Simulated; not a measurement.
Start of a relaxation of PtS2 on CaF2-ML (PtS2 octahedral (1T); with F of the lower layer towards S of the upper; CaF2-ML a predicted or substrate-bound sheet, here free; layers strained to one cell):

```yaml
crystal:
  lattice:
    - [3.59184, 0.00000, 0.00000]
    - [-1.79592, 3.11062, 0.00000]
    - [0.00000, 0.00000, 25.46000]
  atoms:
    - { symbol: F, position: [0.66667, 0.33333, 0.35350] }
    - { symbol: Ca, position: [0.00000, 0.00000, 0.39081] }
    - { symbol: F, position: [0.33333, 0.66667, 0.42812] }
    - { symbol: S, position: [0.33333, 0.66667, 0.54988] }
    - { symbol: Pt, position: [0.00000, 0.00000, 0.59819] }
    - { symbol: S, position: [0.66667, 0.33333, 0.64650] }
```

Calculation: PBE (plane waves to 420 eV, PAW). No spin–orbit coupling. Its k-point mesh 9×9×1, Fermi–Dirac width 0.01 eV. A dipole correction is on.

Without a dispersion term the force test is met over a range of spacings. Held fixed: the whole cell; free forces relaxed under 0.012 eV/Å.

Task: What does it relax into, and how much energy is released?

Result: The energy falls by 0.057 eV, and the end has space group P3m1, which the start had and the run cannot lower; the largest move of an atom within the cell is 0.557 Å (F1).

```yaml
crystal:
  lattice:
    - [3.59184, 0.00000, 0.00000]
    - [-1.79592, 3.11062, 0.00000]
    - [0.00000, 0.00000, 25.46000]
  atoms:
    - { symbol: F, position: [0.66667, 0.33333, 0.33163] }
    - { symbol: Ca, position: [0.00000, 0.00000, 0.36952] }
    - { symbol: F, position: [0.33333, 0.66667, 0.40742] }
    - { symbol: S, position: [0.33333, 0.66667, 0.57159] }
    - { symbol: Pt, position: [0.00000, 0.00000, 0.61948] }
    - { symbol: S, position: [0.66667, 0.33333, 0.66737] }
```
